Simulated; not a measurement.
A 107-atom cell of Al vacancy + Zn on the Al site in fcc Al, charge 0, off equilibrium (a step of a relaxation). All values below come from PBE, PAW (plane waves to 420 eV). 4×4×4 shifted k-points, no spin polarisation. The relaxation began from host sites. No random moves were made, so the site's symmetry is held.

```
107
Lattice="12.126 0.000 0.000 0.000 12.126 0.000 0.000 0.000 12.126" Properties=species:S:1:pos:R:3 pbc="T T T"
Zn     0.000     2.021     2.021
Al     2.021     0.000     2.021
Al     2.021     2.021     0.000
Al     0.000     0.000     4.042
Al     0.000     2.021     6.063
Al     2.021     0.000     6.063
Al     2.021     2.021     4.042
Al     0.000     0.000     8.084
Al     0.000     2.021    10.105
Al     2.021     0.000    10.105
Al     2.021     2.021     8.084
Al     0.000     4.042     0.000
Al     0.000     6.063     2.021
Al     2.021     4.042     2.021
Al     2.021     6.063     0.000
Al     0.000     4.042     4.042
Al     0.000     6.063     6.063
Al     2.021     4.042     6.063
Al     2.021     6.063     4.042
Al     0.000     4.042     8.084
Al     0.000     6.063    10.105
Al     2.021     4.042    10.105
Al     2.021     6.063     8.084
Al     0.000     8.084     0.000
Al     0.000    10.105     2.021
Al     2.021     8.084     2.021
Al     2.021    10.105     0.000
Al     0.000     8.084     4.042
Al     0.000    10.105     6.063
Al     2.021     8.084     6.063
Al     2.021    10.105     4.042
Al     0.000     8.084     8.084
Al     0.000    10.105    10.105
Al     2.021     8.084    10.105
Al     2.021    10.105     8.084
Al     4.042     0.000     0.000
Al     4.042     2.021     2.021
Al     6.063     0.000     2.021
Al     6.063     2.021     0.000
Al     4.042     0.000     4.042
Al     4.042     2.021     6.063
Al     6.063     0.000     6.063
Al     6.063     2.021     4.042
Al     4.042     0.000     8.084
Al     4.042     2.021    10.105
Al     6.063     0.000    10.105
Al     6.063     2.021     8.084
Al     4.042     4.042     0.000
Al     4.042     6.063     2.021
Al     6.063     4.042     2.021
Al     6.063     6.063     0.000
Al     4.042     4.042     4.042
Al     4.042     6.063     6.063
Al     6.063     4.042     6.063
Al     6.063     6.063     4.042
Al     4.042     4.042     8.084
Al     4.042     6.063    10.105
Al     6.063     4.042    10.105
Al     6.063     6.063     8.084
Al     4.042     8.084     0.000
Al     4.042    10.105     2.021
Al     6.063     8.084     2.021
Al     6.063    10.105     0.000
Al     4.042     8.084     4.042
Al     4.042    10.105     6.063
Al     6.063     8.084     6.063
Al     6.063    10.105     4.042
Al     4.042     8.084     8.084
Al     4.042    10.105    10.105
Al     6.063     8.084    10.105
Al     6.063    10.105     8.084
Al     8.084     0.000     0.000
Al     8.084     2.021     2.021
Al    10.105     0.000     2.021
Al    10.105     2.021     0.000
Al     8.084     0.000     4.042
Al     8.084     2.021     6.063
Al    10.105     0.000     6.063
Al    10.105     2.021     4.042
Al     8.084     0.000     8.084
Al     8.084     2.021    10.105
Al    10.105     0.000    10.105
Al    10.105     2.021     8.084
Al     8.084     4.042     0.000
Al     8.084     6.063     2.021
Al    10.105     4.042     2.021
Al    10.105     6.063     0.000
Al     8.084     4.042     4.042
Al     8.084     6.063     6.063
Al    10.105     4.042     6.063
Al    10.105     6.063     4.042
Al     8.084     4.042     8.084
Al     8.084     6.063    10.105
Al    10.105     4.042    10.105
Al    10.105     6.063     8.084
Al     8.084     8.084     0.000
Al     8.084    10.105     2.021
Al    10.105     8.084     2.021
Al    10.105    10.105     0.000
Al     8.084     8.084     4.042
Al     8.084    10.105     6.063
Al    10.105     8.084     6.063
Al    10.105    10.105     4.042
Al     8.084     8.084     8.084
Al     8.084    10.105    10.105
Al    10.105     8.084    10.105
Al    10.105    10.105     8.084
```

Q: Which atoms (counted from 1) feel the largest forces, and how much energy is released by the end of this relaxation?

A: 
```
atom     Fx     Fy     Fz  size (eV/Å)
----  -----  -----  -----  -----------
Al2   -0.20   0.02  -0.16         0.25
Al3   -0.20  -0.16   0.02         0.25
Al74   0.20   0.02  -0.16         0.25
Al75   0.20  -0.16   0.02         0.25
Al99   0.17   0.18   0.01         0.25
Al82   0.17   0.01   0.18         0.25
Al10  -0.17   0.01   0.18         0.25
Al27  -0.17   0.18   0.01         0.25
Al33   0.00   0.17   0.17         0.24
Al25   0.00   0.17  -0.16         0.24
Al9    0.00  -0.16   0.17         0.24
```
Relaxation lowers the energy by 0.099 eV.
